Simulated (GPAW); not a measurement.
## A self-consistent single point of Cd (C2/m, 2 atoms in the cell) with GPAW

Method of the run: PBE, GPAW PAW datasets PBE (gpaw-data 1.0.1) (plane waves; GPAW).

This input was run:

```python
from ase import Atoms
from ase.units import GPa
from gpaw import GPAW

atoms = Atoms(['Cd', 'Cd'],
              cell=[[2.958470, 0.000000, 0.000000],
                    [-1.479235, 2.562110, 0.000000],
                    [0.000000, 0.000000, 5.885930]],
              positions=[[0.000070, 1.685584, 1.475385],
                         [1.479165, 0.876526, 4.410545]],
              pbc=True)

calc = GPAW(mode={'name': 'pw', 'ecut': 600},
            xc='PBE',
            kpts={'size': (8, 8, 4), 'gamma': True},
            occupations={'name': 'methfessel-paxton', 'width': 0.2, 'order': 1},
            nbands=-8,
            convergence={'density': 1e-05},
            symmetry={'symmorphic': False, 'tolerance': 0.0005},
            maxiter=150,
            txt='-')

atoms.calc = calc

energy = atoms.get_potential_energy()
print('Energy (eV):', round(energy, 6))
forces = atoms.get_forces()
print('Forces (eV/Ang):')
print(forces.round(5))
stress = atoms.get_stress()
print('Stress (GPa, Voigt):', (stress / GPa).round(4))
```

Output, abridged:

```
Input parameters:
  convergence: {density: 1e-05}
  kpts: {gamma: True,
         size: (8, 8, 4)}
  maxiter: 150
  mode: {ecut: 600,
         name: pw}
  nbands: -8
  occupations: {name: methfessel-paxton,
                order: 1,
                width: 0.2}
  symmetry: {symmorphic: False,
             tolerance: 0.0005}
  xc: PBE

species:
  Cd:
    name: Cadmium
    Z: 48.0
    valence: 12
    core: 36
    charge: 0.0
    file: Cd.PBE.gz

    # Using partial waves for Cd as LCAO basis

Reference energy: -304346.236673  # eV

Spin-paired calculation

Convergence criteria:
 Maximum [total energy] change in last 3 cyles: 0.0005 eV / valence electron
 Maximum integral of absolute [dens]ity change: 1e-05 electrons / valence electron
 Maximum integral of absolute [eigenst]ate change: 4e-08 eV^2 / valence electron
 Maximum number of scf [iter]ations: 150

Symmetries present (total): 4
Symmetries with fractional translations: 0
256 k-points: 8 x 8 x 4 Monkhorst-Pack grid + [1/16,1/16,1/8]
78 k-points in the irreducible part of the Brillouin zone
       k-points in crystal coordinates                weights
   0:     0.00000000    0.00000000    0.00000000          1/256
   1:     0.00000000    0.00000000    0.25000000          2/256
   2:     0.00000000    0.00000000    0.50000000          1/256
   [... 7 lines left out ...]
          ...
  77:     0.50000000    0.50000000    0.50000000          2/256

Wave functions: Plane wave expansion
  Cutoff energy: 600.000 eV
  Number of coefficients (min, max): 1470, 1508
  Pulay-stress correction: 0.000000 eV/Ang^3 (de/decut=0.000000)

Occupation numbers: Methfessel-Paxton:
  width: 0.2000  # eV
  order: 1

Eigensolver

Densities:
  Coarse grid: 18*18*35 grid
  Fine grid: 36*36*70 grid
  Total Charge: 0.000000

Density mixing:
  Method: separate
  Backend: pulay
  Linear mixing parameter: 0.05
  old densities: 5
  Damping of long wavelength oscillations: 50

Hamiltonian:
  XC and Coulomb potentials evaluated on a 36*36*70 grid
  External potential:
    NoExternalPotential

XC parameters: PBE with 2 nearest neighbor stencil

Number of atoms: 2
Number of atomic orbitals: 18
Number of bands in calculation: 20
Number of valence electrons: 24
Bands to converge: occupied

Density initialized from atomic densities
  18 bands from LCAO basis set
  2 bands from random numbers

Atomic positions and initial magnetic moments

Positions:
   0 Cd     0.000070    1.685584    1.475385    ( 0.0000,  0.0000,  0.0000)
   1 Cd     1.479165    0.876526    4.410545    ( 0.0000,  0.0000,  0.0000)

Unit cell:
           periodic     x           y           z      points  spacing
  1. axis:    yes    2.958470    0.000000    0.000000    18     0.1423
  2. axis:    yes   -1.479235    2.562110    0.000000    18     0.1423
  3. axis:    yes    0.000000    0.000000    5.885930    35     0.1682

  Lengths:   2.958470   2.958470   5.885930
  Angles:   90.000000  90.000000 120.000002

Effective grid spacing dv^(1/3) = 0.1579

     iter     time        total  log10-change:
                         energy   eigst   dens
iter:   1 --:--:--    -1.907795
iter:   2 --:--:--    -1.894351   -2.09  -1.46
iter:   3 --:--:--    -1.905845   -1.68  -1.48
iter:   4 --:--:--    -1.870808   -3.73  -1.98
iter:   5 --:--:--    -1.828777   -2.68  -2.07
iter:   6 --:--:--    -1.826585   -3.78  -2.67
iter:   7 --:--:--    -1.826762c  -5.62  -2.82
iter:   8 --:--:--    -1.825681c  -4.82  -2.79
iter:   9 --:--:--    -1.825582c  -5.33  -3.36
iter:  10 --:--:--    -1.825582c  -6.86  -4.06
iter:  11 --:--:--    -1.825582c  -6.88  -4.20
iter:  12 --:--:--    -1.825582c  -7.72c -4.33
iter:  13 --:--:--    -1.825582c  -8.29c -4.44
iter:  14 --:--:--    -1.825582c  -9.31c -4.62
iter:  15 --:--:--    -1.825582c  -8.60c -4.68
iter:  16 --:--:--    -1.825582c  -9.07c -4.79
iter:  17 --:--:--    -1.825582c  -8.40c -4.83
iter:  18 --:--:--    -1.825582c  -9.43c -4.88
iter:  19 --:--:--    -1.825582c  -9.03c -4.90
iter:  20 --:--:--    -1.825582c -10.77c -5.29c

Converged after 20 iterations.

Dipole moment: (-0.000000, 0.000000, -0.000000) |e|*Ang

Energy contributions relative to reference atoms: (reference = -304346.236673)

Kinetic:        +10.831454
Potential:       -7.839378
External:        +0.000000
XC:              -5.041278
Entropy (-ST):   +0.000912
Local:           +0.223012
SIC:             +0.000000
--------------------------
Free energy:     -1.825278
Extrapolated:    -1.825582

Showing only first 2 kpts
 Kpt  Band  Eigenvalues  Occupancy
  0    10     -1.07749    2.00000
  0    11      3.75640    2.00000
  0    12      4.25774    2.00000
  0    13     16.19268    0.00000

  1    10     -0.93820    2.00000
  1    11      1.72397    2.00000
  1    12      6.84649    2.00526
  1    13     13.70800    0.00000

Fermi level: 7.30783

No gap
No difference between direct/indirect transitions
Energy (eV): -1.825582

Forces in eV/Ang:
  0 Cd    0.00000    0.00922   -0.01161
  1 Cd    0.00000   -0.00922    0.01161

Stress tensor:
    -0.017735     0.000000     0.000000
     0.000000    -0.017919     0.000011
     0.000000     0.000011     0.001391
Stress (GPa, Voigt): [-2.8414e+00 -2.8709e+00  2.2280e-01  1.8000e-03  0.0000e+00  0.0000e+00]
```

The run converged in 20 iterations. GPAW prints stress with tension positive.

The starting cell comes from a database of computed structures (which also holds hypothetical and non-ambient phases and stackings), without a prior relaxation at this level. Its atoms were displaced at random from the sites of space group no. 194.

Cost on one core of a shared machine: roughly 80 s.
